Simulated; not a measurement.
Start from MoSi₂ (space group I4/mmm, No. 139; a = 3.217 Å, c = 7.875 Å; relaxed with 0.1 eV smearing). Axes: x, y, z lie along a, b, c of the conventional cell.

Level of theory: Kohn–Sham DFT with the PBE functional, run with PAW and 420 eV plane waves, spin-orbit coupling left out.

Before the change:

- Shortest interatomic distance = 2.597 Å

It is then changed as follows: tensor shear ε_xz = +0.57 % (engineering shear γ = 0.0114), atoms relaxed at fixed cell.

Task: How does this affect the stress?

Result: The stress (xx, yy, zz, yz, xz, xy; compression positive) amounts to (0.0, 0.0, 0.0, 0.0, -2.2, 0.0) GPa.

Task: Estimate the effect on the energy relative to the base.

Result: The energy increases by 1.1 meV/atom.

Task: Estimate the effect on the shortest interatomic distance.

Result: The shortest interatomic distance stays 2.597 Å.

The cells carry an imposed strain or load. No phonon test of stability was made. The final runs are not spin-polarised.
